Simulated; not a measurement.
Relaxed 64-atom cells of (Al,In)As in the zinc blende type, of low symmetry and near-random order, with the end members in the same type and cell. Here −b is the interaction parameter Ω of a regular solution. Left out are ordered and sheared cells and those that changed their type; one cell stands for each fraction.

All values below come from PBE (plane waves to 420 eV, PAW). Scalar-relativistic, without spin–orbit coupling; PBE gaps are too small against experiment.

```
cell      fraction of In  mixing enthalpy (meV a mixed site)
--------  --------------  ----------------------------------
AlAs                   0                                   0
Al7InAs8          0.1250                            withheld
AlInAs2           0.5000                                  30
AlIn3As4          0.7500                                  18
InAs                   1                                   0
```

Fit y = y0 + (y1 − y0) x − b x (1 − x), with y0 and y1 the end rows to the rows shown by least squares, with x the second column and y the third, and predict the withheld row.

The fit gives b = -111, with a root-mean-square miss of 1.8 on the rows shown. At x = 0.1250 it predicts 12; the run gives 12, a miss of 0.
